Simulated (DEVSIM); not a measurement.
System: Ru/ZrO2/SiO2/p-Si capacitor, at 300 K.

| layer (left to right) | material | thickness (nm) | Na (cm⁻³) |
|---|---|---|---|
| 1 | ZrO2 | 22.0 | - |
| 2 | SiO2 | 0.530 | - |
| 3 | Si | 1500 | 1.5e17 |

Metal gate on the left, work function 4.7 eV. Fixed charge at the semiconductor interface -8.6e11 cm⁻² (in units of +e); no interface traps.

This is a model device: material constants are rounded textbook-type values typed into the input, and sizes, dopings and lifetimes were drawn at random. Values at 300 K.

```tsv
parameter	ZrO2	SiO2	Si
gap (eV)	5.7	9	1.124
affinity (eV)	2.6	0.9	4.05
permittivity	25	3.9	11.7
Nc (cm⁻³)	-	-	2.86e19
Nv (cm⁻³)	-	-	3.1e19
```

DEVSIM, 1D Poisson equation in equilibrium, Boltzmann statistics, complete ionisation; no quantum confinement or tunnelling. Metal contacts follow the ideal Schottky-Mott rule: no Fermi-level pinning, no interface dipoles.

The gate work function was swept, all else fixed.

```tsv
gate work function (eV)	threshold voltage (band bending 2φF) (V)	flat-band voltage (V)
4.4	0.61	-0.48
4.55	0.76	-0.33
4.7	0.91	-0.18
4.85	1.06	-0.03
5	1.21	0.12
```

From the first row to the last the threshold voltage (band bending 2φF) goes from 0.61 to 1.21. From the first row to the last the flat-band voltage goes from -0.48 to 0.12.
